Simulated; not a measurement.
## Pressure series in SnTe

Take SnTe in the rock salt structure (space group Fm-3m, No. 225; a = 6.371 Å) as the base.

Cell and atoms are relaxed at each pressure.

Method: r2SCAN, spin-orbit coupling left out, earlier PAW set.

Notes on the quantities. enthalpy: H = E + PV relative to the base's energy.

```tsv
variant	band gap	volume per atom	enthalpy
base	0.13 eV	32.33 Å³	–
pressure −2 GPa	0.28 eV	34.01 Å³	-0.41 eV/atom
pressure −1 GPa	0.20 eV	33.12 Å³	-0.20 eV/atom
pressure 0.9 GPa	0.07 eV	31.71 Å³	+0.18 eV/atom
pressure 2.1 GPa	zero	30.95 Å³	+0.41 eV/atom
pressure 9 GPa	zero	27.88 Å³	+1.68 eV/atom
pressure 15 GPa	zero	26.10 Å³	+2.69 eV/atom
pressure 22.5 GPa	zero	24.42 Å³	+3.87 eV/atom
pressure 30 GPa	zero	23.17 Å³	+4.98 eV/atom
```

Spin-orbit coupling, missing from the scalar runs, can matter with Te. Load acts through the strain it causes; cell and atoms are relaxed under it. No phonon test of stability was made. Competing high-pressure phases were not computed. All final runs are without spin polarisation. The zero or small gap of SnTe can change with the level of theory.
